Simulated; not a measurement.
The parent structure is SnSe$_{2}$ in the CdI2 type structure (space group P-3m1, No. 164; a = 3.840 Å, c = 6.007 Å; layered, stacked along the Cartesian z axis). Axes: x lies along a and z along c of the hexagonal cell.

All numbers come from PBE-D3(BJ)/PAW, without spin-orbit coupling.

Strains are applied to the cell and any free atomic positions relax.

One change was made to it. Results:

```csv
quantity,base,after
largest internal atomic displacement,–,0.046 Å
shortest interatomic distance,2.730 Å,2.717 Å
```

Problem. Name the change that was made.
A. tensor shear ε_xz = +0.86 %
B. tensor shear ε_xz = +2.00 %
C. tensor shear ε_xz = +0.57 %

Solution. B, tensor shear ε_xz = +2.00 %. For comparison, the largest internal atomic displacement in the other runs: tensor shear ε_xz = +0.86 % gives 0.020 Å; tensor shear ε_xz = +0.57 % gives 0.013 Å.

Stability against distortions was not tested.
